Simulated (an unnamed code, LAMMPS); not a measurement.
**Mo (model structure, from the simple cubic type, Pm-3m, No. 221): lattice parameter a by level of theory**

No measured value is used here.

| level (code) | value (Å) |
|---|---|
| SNAP Mo_Chen_PRM2017.snap (LAMMPS) | 2.533 |
| SNAP Mo_Zuo_JPCA2020.quadratic.snap (LAMMPS) | … |
| PBEsol (unnamed code) | 2.570 |
| r²SCAN (unnamed code) | 2.587 |

### Question
Some entries are withheld; supply them.

### Answer

- SNAP Mo_Zuo_JPCA2020.quadratic.snap (LAMMPS), value (Å): 2.976

SNAP Mo_Zuo_JPCA2020.quadratic.snap: the cell moved over 20 % in volume from its start and ended far above the PBEsol and r²SCAN values. The potential is unreliable for this structure, and its value says nothing about real Mo. PBEsol, r²SCAN: the run has no spin polarisation, so it can have missed a magnetic state. Cutoffs differ between the levels. The unnamed code's density-functional and Hartree–Fock values are scalar-relativistic unless marked +SOC, with PAW data made under PBE.

Machine-learned potentials (SNAP Mo_Chen_PRM2017.snap, SNAP Mo_Zuo_JPCA2020.quadratic.snap) are fitted to DFT data, which need not cover a hypothetical structure like simple cubic Mo (the stable phase is bcc).

A model structure was made by putting elements into a prototype or built by hand; it is no filed structure, need not be a known phase, and can be a saddle point held by its symmetry.

The unnamed code is a quantum-chemistry and plane-wave program.
